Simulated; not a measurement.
Base system: HgTe in the zinc blende structure (space group F-43m, No. 216; a = 6.6507 Å). Axes: x, y, z lie along the cube axes.

All numbers come from PBE (plane waves to 420 eV, PAW, no spin-orbit coupling), earlier PAW set.

Strains are applied to the cell and any free atomic positions relax.

One change was made to it. Results:

| quantity | base | after |
|---|---|---|
| energy relative to the base (free energy F) | 0 meV/atom | +0.6 meV/atom |
| shortest interatomic distance | 5.442 bohr | 5.436 bohr |
| band gap | zero | zero |

Problem. Name the change that was made.
A) isotropic strain −5.95 %
B) tensor shear ε_xz = +0.80 %
C) isotropic strain −4.07 %

Solution. B, tensor shear ε_xz = +0.80 %. For comparison, the energy relative to the base in the other runs: isotropic strain −5.95 % gives +162 meV/atom; isotropic strain −4.07 % gives +70 meV/atom.

With Hg and Te present, leaving out spin-orbit coupling can change the band edges. Stability against distortions was not tested. The final runs are not spin-polarised. Gaps under 0.05 eV, about the width of the smearing, are given as zero. The zero or small gap of HgTe can change with the level of theory.

The program is a code for electronic structure.
